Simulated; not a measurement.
Consider the following.

```xyz
3
Lattice="3.5781 0.0000 0.0000 -1.7890 3.0987 0.0000 0.0000 0.0000 5.5678" Properties=species:S:1:pos:R:3 pbc="T T T"
Zr     0.0000     0.0000     0.0000
S      0.0000     2.0658     1.4680
S      1.7890     1.0329     4.0998
```

No spin polarisation.

The values are results of PBEsol-D3(BJ) (plane waves to 420 eV, PAW, no spin-orbit coupling), not measurements. k-mesh 11×11×6 (Γ-centred); smearing 0.05 eV (Fermi–Dirac).

Problem. Predict the pressure, space group and valence-band top at Γ.

Solution. The pressure (mean of the normal stresses, compression positive) is -1.5 kbar and the space group is P-3m1 (No. 164). The valence-band top at Γ (three highest levels, from the VBM) is 0.00, -0.32, -0.32 eV.

The levels and masses belong to the bands next to the band gap. The cells carry an imposed strain or load. Stability against distortions was not tested. The cell was made from ZrS2 in the CdI2 type structure (space group P-3m1, No. 164; layered, stacked along the Cartesian z axis) by this change: uniaxial strain ε_zz = +0.50 %.

The program is a code for electronic structure.
